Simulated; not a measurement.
System: antifluorite K2O. Method: LDA (plane waves, PAW).

Run with plane-wave cutoff 520 eV, 10×10×10 k mesh, Fermi–Dirac smearing 0.01 eV, scalar-relativistic PAW data made under PBE.

The cell has the measured lattice: a = b = c = 6.440 Å, α = β = γ = 90.00°.

Q: Estimate the band gap and smallest direct gap on the k points sampled that the calculation returns.

A: 
band gap: 1.61 eV (indirect)
smallest direct gap on the k points sampled: 2.10 eV

Note: cell and atoms aren't relaxed at this level (pressure -3.5 GPa).

Computed values are for the static lattice.

It cost around 9 core-seconds (rough) of CPU time.

The program is a quantum-chemistry and plane-wave code.
